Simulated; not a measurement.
The reference is VSi2 (space group P6_222, No. 180; weakly magnetic (sensitive to the mesh)).

```yaml
crystal:
  lattice:
    - [4.53068, 0.00000, 0.00000]
    - [-2.26534, 3.92368, 0.00000]
    - [0.00000, 0.00000, 6.32464]
  atoms:
    - { symbol: V, position: [0.50000, 0.00000, 0.00000] }
    - { symbol: V, position: [0.50000, 0.50000, 0.33333] }
    - { symbol: V, position: [0.00000, 0.50000, 0.66667] }
    - { symbol: Si, position: [0.16264, 0.32529, 0.00000] }
    - { symbol: Si, position: [0.83736, 0.16264, 0.33333] }
    - { symbol: Si, position: [0.67471, 0.83736, 0.66667] }
    - { symbol: Si, position: [0.83736, 0.67471, 0.00000] }
    - { symbol: Si, position: [0.16264, 0.83736, 0.33333] }
    - { symbol: Si, position: [0.32529, 0.16264, 0.66667] }
```

The values are results of r2SCAN/PAW, spin-orbit coupling left out, not measurements.

One change was made to it. Results:

```tsv
quantity	base	after
density	4.75 g/cm³	6.18 g/cm³
c/a ratio	1.396	1.414
```

### Question
Name the change that was made.
(A) Si → Mn
(B) Si → Mo
(C) V → Sc

### Answer
A, Si → Mn. For comparison, the density in the other runs: V → Sc gives 3.32 g/cm³; Si → Mo gives 8.84 g/cm³.

The magnetic state is the one reached from the starting moments; the real material's order can differ, and small cells can't hold many antiferromagnetic ones. Whether these cells are dynamically stable was not tested. In this structure, Mn2V, ScSi2 and VMo2 are hypothetical phases. Mn2V came out ferrimagnetic, with the V moments opposed to those of Mn. Seeded moments were not kept for Si → Mn, the base and Si → Mo. Spin-polarised in the final run: Mn2V and base; the other runs are not. An odd electron count without spin: ScSi2 and VMo2. ScSi2 has a high density of states at the Fermi level and may be magnetic at this level.
